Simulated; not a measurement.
Results of LDA (plane waves, PAW) for Al4C3 (R-3m, No. 166).

Numerical settings: plane-wave cutoff 500 eV, 14×14×14 k mesh, gaussian smearing 0.02 eV, scalar-relativistic PAW data made under PBE.

Computed at the level's own relaxed cell.

**Question.** Estimate the volume per atom, lattice constant a, c axis length and band gap that the calculation returns.

**Answer.** 
- volume per atom: 11.20 Å³/atom
- lattice constant a: 3.312 Å
- c axis length: 24.771 Å
- band gap: 1.31 eV (on the SCF k mesh)

The computed numbers hold no vibrational or temperature effects.

Computing time: about 5 core-minutes (a rough figure).
